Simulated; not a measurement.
Input and output of a zone-centre phonon calculation for Ti₂Sn (P6_3/mmc, 6 atoms in the cell).

Method: LDA (PW92), PAW files made with PBE (plane waves).

```
Ti2Sn
1.0
    4.73535     0.00000     0.00000
   -2.36768     4.10093     0.00000
    0.00000     0.00000     5.61886
Ti Sn
4 2
Direct
  0.66667   0.33333   0.25000
  0.33333   0.66667   0.75000
  0.00000   0.00000   0.00000
  0.00000   0.00000   0.50000
  0.66667   0.33333   0.75000
  0.33333   0.66667   0.25000
```

Reference input (self-consistent single point, DFT, PBEsol, plane waves, PAW files made with PBE): kpoints.mp_grid.grid = 7 7 5; hamiltonian.xc = pbesol; hamiltonian.pseudopotentials = {kind: paw} (the program's default PAW files); scf.occupations.method = fermi_dirac; scf.occupations.width = 0.1 eV. This run's input differs from it in these lines:

Input:
```diff
@@ -15,3 +15,3 @@
 hamiltonian:
-  xc: pbesol
+  xc: lda
   pseudopotentials: { paw: { folder: ./paw }, kind: paw }
@@ -19,6 +19,4 @@
   occupations: { method: fermi_dirac, width: 0.1 }
-output:
-  forces: true
-  eigenvalues: true
-  stress: true
+phonons:
+  method: dfpt
```

The program printed (abridged):

```
SCF iter   1: F=—  HF=-21564.389943 eV  |F-HF|=—  |Δ(HF+E_count)|=         —  Δρ=4.76e-2  dr2=5.04e0  ethr=3.10e-3  ⟨swp⟩=6.2  Hψ=11724  notcnv=0
all-band conjugate gradients solve this SCF's bands
preconditioner: auto → Kerker (q_TF=auto, 2.569 Å⁻¹)
SCF iter   2: F=—  HF=-21563.311758 eV  |F-HF|=—  |Δ(HF+E_count)|=    1.08e0  Δρ=2.55e-2  dr2=1.40e0  ethr=3.10e-3  ⟨swp⟩=2.5  Hψ=6107  notcnv=0
   [... lines left out ...]
SCF iter   9: F=—  HF=-21562.845283 eV  |F-HF|=—  |Δ(HF+E_count)|=   8.62e-9  Δρ=1.60e-6  dr2=4.87e-9  ethr=5.41e-11  ⟨swp⟩=2.3  Hψ=4582  notcnv=0
SCF iter  10: F=—  HF=-21562.845283 eV  |F-HF|=—  |Δ(HF+E_count)|=  4.00e-10  Δρ=4.19e-7  dr2=2.44e-10  ethr=6.41e-12  ⟨swp⟩=2.8  Hψ=4893  notcnv=0
SCF iter  11: F=—  HF=-21562.845283 eV  |F-HF|=—  |Δ(HF+E_count)|=  6.18e-11  Δρ=1.17e-7  dr2=1.91e-11  ethr=1.00e-12  ⟨swp⟩=2.0  Hψ=4519  notcnv=0
SCF iter  12: F=-21562.845283 eV  HF=-21562.845283 eV  |F-HF|=7.28e-12  |Δ(HF+E_count)|=  7.28e-12  Δρ=1.93e-8  dr2=2.48e-13  ethr=1.00e-12  ⟨swp⟩=5.9  Hψ=13441  notcnv=0
SCF 1 converged in 12 iterations: F = -21562.845283 eV  dr2 = 2.48e-13
DFPT response loops at Γ: preconditioner auto → Kerker (q_TF=auto, 2.569 Å⁻¹) (partly filled bands, converged f_vac=0.000) …
Free energy (F): -21562.845283 eV
Internal energy: -21562.688750 eV  (E = F + TS)
E sigma→0 (E₀):  -21562.767017 eV
Entropy (-TS):   -0.156533 eV (-26.089 meV/atom)
Fermi energy:    13.948295 eV
--- Phonons (Γ-DFPT): 6 representative perturbations + reference, on 72 of 245 k-points (Σ response iterations 21) ---
  k mesh reduced under 2 symmetry operations, with k and −k counted as one. Each operation leaves every solved perturbation unchanged …
  ASR residual: 2.030e-3 → 0.000e0 eV/Å²; symmetrization residual: 2.056e-5 eV/Å²
  ASR residual per site (eV/Å²): 2.03e-3 2.03e-3 6.79e-4 6.79e-4 2.59e-5 2.59e-5
  Γ frequencies (cm⁻¹): 0.00 0.00 0.00 58.70 89.39 89.39 139.79 139.79 165.24 168.89 168.89 214.77 221.53 221.53 227.90 240.88 240.88 266.44
  non-analytic LO–TO correction: not included (Born effective charges unavailable; polar crystals: no LO–TO splitting at Γ)
```

The run converged in 12 iterations. 

Summary of the result:
```
Quantity                                                                                                                           Result
--------------------------------------------------------  -------------------------------------------------------------------------------
Free energy E − TS (on the zero of these files)                                                                            -21562.8453 eV
Zone-centre frequencies (cm⁻¹; negative means imaginary)  0, 0, 0, 59, 89, 89, 140, 140, 165, 169, 169, 215, 222, 222, 228, 241, 241, 266
```

The starting cell comes from a database of computed structures (which also holds hypothetical and non-ambient phases and stackings), without a prior relaxation at this level. Spin polarisation is off.

Cost on one core of a shared machine: roughly 4 min.
